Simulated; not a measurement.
wurtzite ZnS, (0001) cell, strained to ZnS +1.0% (ZnS held in this type, which need not be the stable form; held in plane at the lattice of ZnS strained by +1 %): strain +1.00 and +1.00 % in plane, -0.53 % along the normal after relaxing.

```
CELL_PARAMETERS angstrom
      3.88337     0.00000     0.00000
     -1.94169     3.36310     0.00000
      0.00000     0.00000     6.27053
ATOMIC_POSITIONS crystal
  Zn 0.33333 0.66667 0.99942
  S  0.33333 0.66667 0.37658
  Zn 0.66667 0.33333 0.49942
  S  0.66667 0.33333 0.87658
```

Values marked by level come from PBE (plane waves to 420 eV, PAW); r2SCAN (plane waves to 500 eV, PAW); PBE with spin-orbit coupling (plane waves to 420 eV, PAW); HSE06 (plane waves to 420 eV, PAW); HSE06 with spin-orbit coupling (plane waves to 420 eV, PAW). Geometries and values that name no level are of the first. Values not marked SOC have no spin–orbit coupling; PBE gaps are too small against experiment. Its k-point mesh 9×9×5, Fermi–Dirac width 0.01 eV. HSE06 ran on meshes of its own (6×6×3); its edges and gaps are taken over the mesh and over extra points off it, mostly where PBE has its edges.

All levels ran on one geometry.

```
level       mesh  gap (eV)  valence edge over the mean potential (eV)  conduction edge (eV)
---------  -----  --------  -----------------------------------------  --------------------
PBE        9×9×5      2.05                                       2.05                  4.10
r2SCAN     9×9×5      2.61                                       1.77                  4.38
HSE06      6×6×3      3.26                                       1.32                  4.58
PBE+SOC    9×9×5      2.03                                       2.07                  4.10
HSE06+SOC  6×6×3      3.23                                       1.35                  4.58
```
